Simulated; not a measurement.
Base system: SrTiO3 in the cubic perovskite structure (space group Pm-3m, No. 221; a = 3.891 Å). Axes: x, y, z lie along the cube axes.

Level of theory: DFT with PBEsol, PAW potentials and a 420 eV plane-wave cutoff, no spin-orbit coupling.

Base values:

The pressure comes out as -0.01 GPa. The smallest direct gap comes out as 2.19 eV and the shortest interatomic distance is 1.946 Å.

It is then changed as follows: uniaxial strain ε_zz = −2.40 %, all other strain components held at zero; the atoms relax in the strained cell.

**Question.** Predict the new energy relative to the base.

**Answer.** The energy rises by 8.1 meV/atom.

**Question.** What does the calculation give for the pressure after the change?

**Answer.** The pressure (mean of the normal stresses, compression positive) grows by 4.95 GPa to 4.94 GPa.

**Question.** How does this affect the smallest direct gap?

**Answer.** The smallest direct gap falls by 0.026 eV to 2.17 eV.

Stability against distortions was not tested. All final runs are without spin polarisation. Many cubic perovskites are stable only at high temperature; tilts and polar distortions were not tested.
